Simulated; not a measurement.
# Polar-o ZrO2 (model structure)

Calculation: rVV10 (plane waves, PAW).

Settings: plane-wave cutoff 500 eV, 6×6×6 k mesh, gaussian smearing 0.02 eV, scalar-relativistic PAW data made under PBE.

Cell (relaxed at this level):

```xyz
12
Lattice="5.1193 0.0000 0.0000 0.0000 5.1507 0.0000 0.0000 0.0000 5.3425" Properties=species:S:1:pos:R:3 pbc="T T T"
Zr     1.3617     1.2829     0.1622
Zr     3.7575     3.8582     5.1802
Zr     3.7575     1.2829     2.8335
Zr     1.3617     3.8582     2.5090
O      0.3416     0.5490     1.9512
O      4.7777     3.1244     3.3913
O      4.7777     0.5490     4.6224
O      0.3416     3.1244     0.7201
O      2.7466     0.0018     1.2198
O      2.3726     2.5771     4.1227
O      2.3726     0.0018     3.8910
O      2.7466     2.5771     1.4515
```

```yaml
band_gap: 3.79 eV (on the SCF k mesh)
```

Spin–orbit coupling is not included.

Static lattice: no zero-point or thermal effects.

It cost around 7 core-minutes (rough) of CPU time.

A model structure was made by putting elements into a prototype or built by hand; here it ended with the formula and space group of a phase in our tables.

The program is an electronic-structure code.
